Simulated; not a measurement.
The reference is KNbO3 (space group P4mm, No. 99; a = 3.969 Å, c = 4.067 Å).

Now apply this change: cell and atoms relaxed at a pressure of 5 GPa.

Levels (PAW): PBEsol (420 eV, scalar-relativistic without spin-orbit coupling); HSE06 (420 eV, scalar-relativistic without spin-orbit coupling).

The geometry is relaxed with PBEsol.

| Item | Value |
|---|---|
| PBEsol lowest conduction level above the VBM at special points | Γ 1.60 eV; Z 1.72 eV; X 2.14 eV |

With HSE06 at the same geometry, the lowest conduction level above the VBM at special points goes from Γ 1.60 eV; Z 1.72 eV; X 2.14 eV to Γ 2.95 eV; Z 3.08 eV; X 3.48 eV.

Single points use the geometry relaxed with PBEsol. HSE06 was sampled on its mesh, a few special points and the semilocal edge points, so its gap is an upper bound. The levels and masses belong to the bands next to the band gap. Load acts through the strain it causes; cell and atoms are relaxed under it. No phonon test of stability was made. Competing high-pressure phases were not computed. This is not the structure that KNbO3 has at room temperature and ambient pressure.
